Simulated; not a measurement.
Consider a (111) superlattice of 9 double layers of ZnS and 6 of ZnSe (both in the zinc blende type), in-plane lattice that of ZnS; the cell holds Zn15S9Se6. Offsets are the edge of ZnSe less that of ZnS.

Methods: PBE (plane waves to 420 eV, PAW); r2SCAN (plane waves to 500 eV, PAW); HSE06 (plane waves to 420 eV, PAW). Geometries and values that name no level are of the first. Spin–orbit coupling is left out; PBE gaps are too small against experiment. Its k-point mesh 9×9×1, Fermi–Dirac width 0.01 eV. HSE06 ran on meshes of its own (6×6×2); its edges and gaps are taken over the mesh and over extra points off it, mostly where PBE has its edges.

Problem. Predict its period, gap and band alignment.

Solution. 
| Quantity | Value |
|---|---|
| period | 48.80 Å |
| in-plane lattice vector | 3.849 Å |
| strain of bulk ZnSe held on this lattice, in plane and along the normal | -5.04 %, then +3.24 % |
| PBE gap of the superlattice over the mesh and listed points off it | 1.18 eV |
| slope of the mean potential energy in ZnS | +0.4 MV/cm × e |
| slope of the mean potential energy in ZnSe | -0.5 MV/cm × e |
| r2SCAN gap of the superlattice over the mesh and listed points off it | 1.71 eV |
| valence offset, ZnSe less ZnS (PBE) | +0.84 eV |
| valence offset, ZnSe less ZnS (HSE06 edges on the PBE line-up) | +0.95 eV |
